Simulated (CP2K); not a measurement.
**Short convergence ladders for BaAlGeH (P3m1, 4 atoms in the cell)**

```
CELL_PARAMETERS angstrom
      4.36041     0.00000     0.00000
     -2.18020     3.77622     0.00000
      0.00000     0.00000     5.22380
ATOMIC_POSITIONS crystal
  Ba 0.33333 0.66667 0.10859
  Al 0.00000 0.00000 0.64135
  Ge 0.66667 0.33333 0.55274
  H  0.00000 0.00000 0.97289
```

Base method: PBEsol, GPW, DZVP-MOLOPT-SR-GTH basis, GTH-PBE potentials (GTH_POTENTIALS) in CP2K.

Base settings: CUTOFF = 500 Ry; REL_CUTOFF = 40 Ry; KPOINTS/SCHEME = MONKHORST-PACK 3 3 2; GAMMA_CENTERED = T; XC_FUNCTIONAL = PBE:PBESOL; Ba/BASIS_SET = DZVP-MOLOPT-SR-GTH-q10; Ba/POTENTIAL = GTH-PBE-q10; Al/BASIS_SET = DZVP-MOLOPT-SR-GTH-q3; Al/POTENTIAL = GTH-PBE-q3; Ge/BASIS_SET = DZVP-MOLOPT-SR-GTH-q4.

**The setting basis**

Level: DFT PBEsol, GPW, GTH-PBE potentials. The file of potentials changes with the basis family: GTH_POTENTIALS for the MOLOPT-SR sets, POTENTIAL_UZH for the MOLOPT-PBE sets. Steps between the families may therefore hold more than the effect of the basis.

Moved along: Ba/BASIS_SET, Al/BASIS_SET, Ge/BASIS_SET, H/BASIS_SET.

The second cell is the first with its lattice scaled by 0.98.

The mesh stays at the base's, so the ladder's end is converged at best in this setting alone.

The sets are ordered by size and need not be nested.

Only quantities that move along the ladder and can be compared are tabulated; the gap is left out on so coarse a mesh.

| basis (functions) | energy of the compressed cell less the first (meV/atom) | pressure (GPa) | largest difference of a force vector from the last step's (eV/Å) |
|---|---|---|---|
| SZV-MOLOPT-SR-GTH-q1; SZV-MOLOPT-SR-GTH-q10; SZV-MOLOPT-SR-GTH-q3; SZV-MOLOPT-SR-GTH-q4 (14) | 56.92 | 4.95 | 1.779 |
| DZVP-MOLOPT-PBE-GTH-q1; DZVP-MOLOPT-PBE-GTH-q10; DZVP-MOLOPT-PBE-GTH-q3; DZVP-MOLOPT-PBE-GTH-q4 (45) | 14.93 | 0.15 | 0.071 |
| DZVP-MOLOPT-SR-GTH-q1; DZVP-MOLOPT-SR-GTH-q10; DZVP-MOLOPT-SR-GTH-q3; DZVP-MOLOPT-SR-GTH-q4 (45) | 10.51 | -0.39 | 0.244 |
| TZVP-MOLOPT-PBE-GTH-q1; TZVP-MOLOPT-PBE-GTH-q10; TZVP-MOLOPT-PBE-GTH-q3; TZVP-MOLOPT-PBE-GTH-q4 (67) | 10.46 | -0.37 | 0.006 |
| TZV2P-MOLOPT-PBE-GTH-q1; TZV2P-MOLOPT-PBE-GTH-q10; TZV2P-MOLOPT-PBE-GTH-q3; TZV2P-MOLOPT-PBE-GTH-q4 (114) | 9.03 | -0.53 | 0.000 |

Coarsest basis (functions) that holds the energy of the compressed cell less the first within 2 meV/atom: not settled: the last two steps still differ by 1.4 meV/atom, over half the tolerance, so the ladder does not show it.

Coarsest basis (functions) that holds the forces within 0.02 eV/Å of the last step, with all finer ones: TZVP-MOLOPT-PBE-GTH-q1; TZVP-MOLOPT-PBE-GTH-q10; TZVP-MOLOPT-PBE-GTH-q3; TZVP-MOLOPT-PBE-GTH-q4 (67); the step before is off by 0.24 eV/Å.

Coarsest basis (functions) that holds the pressure within 0.5 GPa of the last step, with all finer ones: DZVP-MOLOPT-SR-GTH-q1; DZVP-MOLOPT-SR-GTH-q10; DZVP-MOLOPT-SR-GTH-q3; DZVP-MOLOPT-SR-GTH-q4 (45); the step before is off by 0.68 GPa.

**The setting rel cutoff**

The second cell is the first with its lattice scaled by 0.98.

The mesh stays at the base's, so the ladder's end is converged at best in this setting alone.

Only quantities that move along the ladder and can be compared are tabulated; the gap is left out on so coarse a mesh.

```csv
REL_CUTOFF,free energy less the last step's (meV/atom),energy of the compressed cell less the first (meV/atom),largest difference of a force vector from the last step's (eV/Å)
20 Ry,-1.25,10.89,0.014
40 Ry,-0.06,10.51,0.001
50 Ry,0.00,10.49,0.000
60 Ry,0.00,10.49,0.000
80 Ry,0.00,10.49,0.000
100 Ry,0.00,10.49,0.000
```

Coarsest REL_CUTOFF that holds the energy of the compressed cell less the first within 0.2 meV/atom of the last step, with all finer ones: 40 Ry; the step before is off by 0.40 meV/atom.

Coarsest REL_CUTOFF that holds the free energy within 1 meV/atom of the last step, with all finer ones: 40 Ry; the step before is off by 1.3 meV/atom.

Coarsest REL_CUTOFF that holds the forces within 0.01 eV/Å of the last step, with all finer ones: 40 Ry; the step before is off by 0.014 eV/Å.

The energy difference between the two cells stays within 1 meV/atom of the last step's from 20 Ry on, the total only from 40 Ry on: much of the error is common to both cells and cancels.

On the base run: the starting cell comes from a database of computed structures (which also holds hypothetical and non-ambient phases and stackings), without a prior relaxation at this level. Its lattice was rescaled by up to half a per cent. One atom was moved a little off its site on purpose. Values carry the incompleteness of an atom-centred basis. The potentials were made for another functional than the one used.

Left out of this page: 1 run of the series failed or unconverged; 1 run of the series unsound by tests on forces, stress, charge or solver warnings.
